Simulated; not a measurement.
Start from ZrSi (space group Cmcm, No. 63; a = 3.732 Å, b = 9.880 Å, c = 3.742 Å; relaxed with 0.1 eV smearing). Axes: x, y, z lie along a, b, c of the conventional cell.

Level of theory: DFT with PBEsol, PAW potentials and a 420 eV plane-wave cutoff, spin-orbit coupling left out.

For the base:

| Quantity | Value |
|---|---|
| Shortest interatomic distance | 2.431 Å |
| Pressure | 0.0 GPa |

The change: the symmetric strain tensor [0.0006 -0.0024 -0.0016; -0.0024 -0.0137 0.0159; -0.0016 0.0159 -0.0010], atoms relaxed at fixed cell.

Q: What does the calculation give for the shortest interatomic distance after the change?

A: The shortest interatomic distance shrinks by 0.036 Å, from 2.431 Å to 2.395 Å.

Q: How does this affect the pressure?

A: The pressure (mean of the normal stresses, compression positive) goes from zero to 2.5 GPa.

Q: What does the calculation give for the energy relative to the base after the change?

A: The energy goes up by 8.5 meV/atom.

Whether these cells are dynamically stable was not tested. The final runs are not spin-polarised.
